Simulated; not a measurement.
Input and output of a self-consistent single point for the (001) slab of Pb (cut from a parent of space group no. 194; 4 atoms in the cell) (unnamed code).

Level of theory: PBE with spin-orbit coupling, PAW files (plane waves; the unnamed code).

```
Pb
1.0
    3.52437     0.00000     0.00000
   -1.76218     3.05219     0.00000
    0.00000     0.00000    22.62150
Pb
4
Direct
  0.00000   0.00000   0.69056
  0.00000   0.00000   0.43648
  0.33333   0.66667   0.30944
  0.66667   0.33333   0.56352
```

Reference input (self-consistent single point, DFT, PBE, plane waves, PAW files): kpoints.mp_grid.grid = 11 11 1; hamiltonian.xc = pbe; hamiltonian.pseudopotentials = {kind: paw} (the program's default PAW files); scf.occupations.method = fermi_dirac; scf.occupations.width = 0.136 eV. This run's input differs from it in these lines:

Unnamed-code input:
```diff
@@ -14,3 +14,6 @@
   xc: pbe
-  pseudopotentials: { paw: { folder: ./paw }, kind: paw }
+  pseudopotentials: { paw: { folder: ./paw }, kind: paw_fr }
+magnetization:
+  noncollinear: true
+  spin_orbit: true
 scf:
```

Output (repeated stretches shortened):

```
SCF iter   1: F=—  HF=-47790.201189 eV  |F-HF|=—  |Δ(HF+E_count)|=         —  Δρ=4.77e-3  dr2=6.02e-1  dr2_m=0.00e0 (ungated)  ethr=1.04e-3  |M|=0.00e0 ∫|m|=0.00e0 μB  |m|>n=0.0e0 m-floor=0.0e0 τ_xc=0.0e0  β_m=1.00  ⟨swp⟩=1.1  Hψ=8029  notcnv=0
all-band conjugate gradients solve this SCF's bands
preconditioner: auto → LDOS
spin=Noncollinear: LDOS preconditioning applied to the charge; magnetization (m_x, m_y, m_z) channels mix plain (no charge-response kernel on spin).
   [... lines left out ...]
SCF iter   6: F=—  HF=-47790.112268 eV  |F-HF|=—  |Δ(HF+E_count)|=   1.92e-5  Δρ=1.45e-5  dr2=7.26e-7  dr2_m=0.00e0 (ungated)  ethr=8.79e-8  |M|=0.00e0 ∫|m|=0.00e0 μB  |m|>n=0.0e0 m-floor=0.0e0 τ_xc=0.0e0  β_m=0.79  ⟨swp⟩=3.0  Hψ=2181  notcnv=0  defer=13
SCF iter   7: F=-47790.112269 eV  HF=-47790.112269 eV  |F-HF|=3.67e-9  |Δ(HF+E_count)|=   4.64e-7  Δρ=3.95e-6  dr2=7.11e-8  dr2_m=0.00e0 (ungated)  ethr=1.79e-10  |M|=0.00e0 ∫|m|=0.00e0 μB  |m|>n=0.0e0 m-floor=0.0e0 τ_xc=0.0e0  ⟨swp⟩=12.4  Hψ=6366  notcnv=0
SCF 1 converged in 7 iterations: F = -47790.112269 eV  dr2 = 7.11e-8
Magnetization: |M| = 0.0000 μB,  M = (+0.0000, +0.0000, +0.0000) μB
Absolute magnetization: 0.0000 μB (∫|m|)
  site 0: m = (+0.0000, +0.0000, +0.0000) μB, |m| = 0.0000 μB  (R = 1.45 Å)
  site 1: m = (+0.0000, +0.0000, +0.0000) μB, |m| = 0.0000 μB  (R = 1.45 Å)
  site 2: m = (+0.0000, +0.0000, +0.0000) μB, |m| = 0.0000 μB  (R = 1.45 Å)
  site 3: m = (+0.0000, +0.0000, +0.0000) μB, |m| = 0.0000 μB  (R = 1.45 Å)
Free energy (F): -47790.112269 eV
Internal energy: -47789.971651 eV  (E = F + TS)
E sigma→0 (E₀):  -47790.041960 eV
Entropy (-TS):   -0.140618 eV (-35.154 meV/atom)
Fermi energy:    3.682817 eV
--- Forces (eV/Å), atoms counted from 1 ---
  atom   1  Pb     0.00000000     0.00000000    -0.06508507
  atom   2  Pb     0.00000000    -0.00000000    -0.30743388
   [... lines left out ...]
  atom   4  Pb     0.00000000    -0.00000000     0.23276333
--- Stress (GPa, compression-positive) ---
        0.092311       0.000000       0.000000
        0.000000       0.092311       0.000000
        0.000000       0.000000      -0.070225
  P = ⅓ Tr σ = 0.0381 GPa (0.381 kbar)
  The stress holds the Pulay correction. Without it, at fixed plane waves, as pw.x and ABINIT print it: P = -0.0059 GPa
```

The run converged in 7 iterations. Against the reference run the largest force goes from 0.319 to 0.307 eV/Å.

The starting cell comes from a database of computed structures (which also holds hypothetical and non-ambient phases and stackings), without a prior relaxation at this level. This parent is a double-hexagonal close-packed stacking of Pb, not lead's stable fcc phase. The slab is cut from that crystal, and its faces are unrelaxed. The two faces of this cut differ, and no dipole correction was used.

Cost on one core of a shared machine: roughly 70 s.
